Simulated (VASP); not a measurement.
PbO: energy against strain

PbO (litharge, P4/nmm, 20.024 Å³/atom and stress up to 0.03 GPa in the relaxed cell, c along z) under an equal strain ε along x and y, with z held. PBEsol in VASP (plane waves, PAW), 600 eV, 8×8×6 Γ-centred mesh, Gaussian smearing 0.05 eV; ions are relaxed, or left where forces stay under 0.02 eV/Å, within the symmetry of each cell.

Here s stands for strain and y for E less E0.

```
strain (%)  E less E0 (meV/atom)
----------  --------------------
-1.50                       4.68
-1.00                       2.20
-0.50                       0.65
0.00                        0.00
0.50                        0.19
1.00                        1.18
1.50                        2.94
3.00                           ?
```

Taking a parabola for y over the 7 complete rows: Least squares gives y = -0.003 - 0.5514·s + 1.6943·s². Residuals (row less fit): 0.044, -0.043, -0.046, 0.003, 0.045, 0.040, -0.042; standard error 0.053 (degrees of freedom: 4). Twice the quadratic coefficient over the volume, 2 × 1.6943 meV × 10⁴ × 0.1602 / 20.024 Å³, is the elastic constants 2(C11 + C12) = 271 ± 4 GPa (± standard error of the fit, which holds the terms cut off).

Question: Estimate the missing y (s = 3.00); what did the run itself give?

Answer: y = -0.003 - 0.5514 × 3.0 + 1.6943 × 3.0² = 13.591 meV/atom. The calculation gives 12.55 meV/atom, 1.041 meV/atom below the prediction (8.3 % of the range of y in the table). The row lies outside the fitted rows, so this is an extrapolation. From the scatter of the fitted rows alone, a prediction at this place has a standard error of 0.203 meV/atom, so the miss is 5.1 times that.

A polynomial of degree 3 through the 12 other runs of the series gives 12.52 there, so most of the miss is curvature that the fit leaves out. The slope at zero strain is larger than the small stress of the relaxed cell explains. It probably comes from the plane-wave basis, which changes with the cell at a fixed cutoff (Pulay stress), so the linear term isn't a property of PbO. Spin-orbit coupling is left out, which can shift these values for the heavy elements here. For PbO: without a dispersion term in the relaxation, distances and binding between the weakly bound layers, chains or molecules are unreliable, and so is what depends on them. Rows are the converged runs of the series near zero and its far end, less any whose ions stayed unrelaxed beside relaxed ones; series whose fitted rows scatter by over a few per cent of the range, as at a crossing or softening among them, aren't shown in this form. Most that stay on the fit to the last digits aren't either.
